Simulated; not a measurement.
Input:

```
MgO
1.0
    0.00000     2.08575     2.20804
    2.08575     0.00000     2.20804
    2.08575     2.08575     0.00000
Mg O
1 1
Cartesian
  0.00000   0.00000   0.00000
  2.08575   2.08575   2.20804
```

Level of theory: PBE, rigid bands (plane waves, PAW, scalar-relativistic). Condition of this run: uniaxial stress along [001] of -9 GPa (compression positive) (the target of the relaxation). How the cell was made: cell and atoms relaxed with PBEsol, then loaded as said.

**Question.** Predict the hole conductivity mass (n e² τ/σ) at 300 K, by direction if it differs.

**Answer.** 2.5 (x), 2.5 (y), 1.15 (z) mₑ.

**Question.** What conductivity effective mass do dilute electrons have at 300 K?

**Answer.** 0.36 (x), 0.36 (y), 0.32 (z) mₑ.

**Question.** And the band gap?

**Answer.** 4.39 eV at this level; semilocal functionals usually fall short of the measured gap.

Rigid bands, one relaxation time for all states, no polarons. Spin-orbit coupling is left out. Geometry: cell and atoms relaxed with PBEsol.
